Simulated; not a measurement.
The parent structure is ZrB2 (space group P6/mmm, No. 191; relaxed with 0.1 eV smearing).

```xyz
3
Lattice="3.1714 0.0000 0.0000 -1.5857 2.7465 0.0000 0.0000 0.0000 3.5418" Properties=species:S:1:pos:R:3 pbc="T T T"
Zr     0.0000     0.0000     0.0000
B      1.5857     0.9155     1.7709
B      0.0000     1.8310     1.7709
```

Cartesian axes are those of the cell as printed.

Calculations: unnamed code, PBE, PAW, cutoff 420 eV, without spin-orbit coupling.

Before the change:

The pressure comes out as 0.0 GPa.

Modification: tensor shear ε_xz = +0.86 % (engineering shear γ = 0.0172); the atoms relax in the strained cell.

### Question
Predict the new energy relative to the base and pressure.

### Answer
The energy rises by 2.4 meV/atom; the pressure (mean of the normal stresses, compression positive) is nearly the same (0.0 GPa against 0.1 GPa).

No phonon test of stability was made. All final runs are without spin polarisation.
